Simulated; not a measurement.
Start from PtS (space group P4_2/mmc, No. 131; a = 3.4751 Å, c = 6.0673 Å). Axes: x, y, z lie along a, b, c of the conventional cell.

The values are results of plane-wave PAW DFT at the PBEsol level (unnamed code 420 eV), without spin-orbit coupling, not measurements.

Strains are applied to the cell and any free atomic positions relax; under biaxial strain the out-of-plane vector relaxes too.

One change was made to it. Results:

| quantity | base | after |
|---|---|---|
| pressure (mean of the normal stresses, compression positive) | -0.1 kbar | -25.0 kbar |
| width of the top valence band | 1.62 eV | 1.16 eV |
| band gap | 0.52 eV | 0.56 eV |
| gap character | direct at M | direct at M |

Task: Which change produced these results?
A) biaxial strain +2.40 %, plane normal [001], relaxed out of plane
B) biaxial strain +0.60 %, plane normal [001], relaxed out of plane
C) biaxial strain +3.00 %, plane normal [001], relaxed out of plane
D) biaxial strain +1.80 %, plane normal [001], relaxed out of plane
E) biaxial strain +1.20 %, plane normal [001], relaxed out of plane

Result: A, biaxial strain +2.40 %, plane normal [001], relaxed out of plane. For comparison, the pressure in the other runs: biaxial strain +1.20 %, plane normal [001], relaxed out of plane gives -12.6 kbar; biaxial strain +3.00 %, plane normal [001], relaxed out of plane gives -31.1 kbar; biaxial strain +0.60 %, plane normal [001], relaxed out of plane gives -6.4 kbar; biaxial strain +1.80 %, plane normal [001], relaxed out of plane gives -18.8 kbar.

With Pt present, leaving out spin-orbit coupling can change the band edges. No phonon test of stability was made.
